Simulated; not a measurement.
Spinel HgCr₂O₄ was calculated with PBEsol-D3(BJ) (plane waves, PAW).

Numerical settings: plane-wave cutoff 520 eV, 8×8×8 k mesh, Fermi–Dirac smearing 0.01 eV, spin-polarised with parallel moments, scalar-relativistic PAW data made under PBE.

Computed at the level's own relaxed cell.

Problem. Give the computed volume per atom, bulk modulus B0, equilibrium lattice constant a and pressure derivative B′ of the bulk modulus.

Solution. 
- volume per atom: 11.37 Å³/atom
- bulk modulus B0: 185 GPa
- equilibrium lattice constant a: 8.602 Å
- pressure derivative B′ of the bulk modulus: 4.7

Note: the magnetic order was assumed, not searched for or taken from measurement; functionals without U or exact exchange can leave correlated insulators metallic, so the missing gap need not be real.

Spin–orbit coupling is not included; it can open a gap where bands touch, and shift volumes and moduli.

Computed values are for the static lattice.
